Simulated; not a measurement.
Start from BiOF (space group P4/nmm, No. 129; a = 3.737 Å, c = 6.163 Å).

Structures relaxed with PBEsol, no spin-orbit coupling.

Base:

Simulated powder pattern, Cu Kα, λ = 1.54184 Å (kinematic, ideal powder, no thermal factors, no anomalous dispersion; the 14 strongest lines at most, above 2 %, up to 2θ = 90°):

```tsv
2θ (°)	I/Imax (%)	hkl
14.37	11	(001)
27.92	100	(101)
28.98	20	(002)
33.93	40	(110)
37.84	19	(102)
45.21	34	(112)
48.74	19	(200)
50.71	15	(103)
57.11	30	(211)
57.70	12	(202)
65.54	9.5	(104)
72.98	10	(213)
85.78	9.5	(214)
88.65	10	(312)
```

After one change:

Simulated powder pattern, Cu Kα, λ = 1.54184 Å (kinematic, ideal powder, no thermal factors, no anomalous dispersion; the 14 strongest lines at most, above 2 %, up to 2θ = 90°):

| 2θ (°) | I/Imax (%) |
|---|---|
| 14.62 | 9.5 |
| 28.33 | 100 |
| 29.48 | 20 |
| 34.39 | 39 |
| 38.46 | 16 |
| 45.92 | 35 |
| 49.43 | 19 |
| 51.60 | 16 |
| 57.96 | 30 |
| 58.61 | 13 |
| 66.76 | 8.1 |
| 74.25 | 11 |
| 82.77 | 7.0 |
| 87.43 | 8.2 |

Question: Which change produced these results?
A. pressure 3 GPa
B. pressure −2 GPa
C. pressure 0.7 GPa
D. pressure 5 GPa

Answer: D, pressure 5 GPa. Its volume per atom is 13.73 Å³ against 14.34 Å³, and its space group is P4/nmm (No. 129).

Load acts through the strain it causes; cell and atoms are relaxed under it. Stability against distortions was not tested. No other phases were tried under pressure.
